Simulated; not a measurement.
PtSe2: Pt on a Se site (antisite), symmetric start

Consider a 24-atom supercell of PtSe2 in the CdI2 type structure (space group P-3m1, No. 164; a = 3.7391 Å, c = 4.6295 Å; layered) at its relaxed geometry. This level of theory pulls the layers much too close together: c comes out well below the measured value, and the relaxation around the defect is that of this compressed stacking.

The change: one Se atom is replaced by Pt, atoms relaxed at fixed cell.

Computed with PBEsol-D3(BJ) (PAW; 420 eV plane waves; no spin-orbit coupling). k-mesh 5×5×5 (Γ-centred); smearing 0.05 eV (Fermi–Dirac).

```json
{
  "energy_gained_by_relaxation": "0.63 eV",
  "largest_displacement_of_a_host_atom_from_its_site_in_the_perfect_cell": "0.33 Å",
  "shift_of_the_substituted_atom_off_its_lattice_site": "0.29 Å"
}
```

The cell is small, so the values are those of an ordered compound at a high defect concentration; dilute-limit values will differ. The defect started on the symmetric site and kept its symmetry, so it may sit on a saddle. All final runs are without spin polarisation. The defect cell is not spin-polarised.
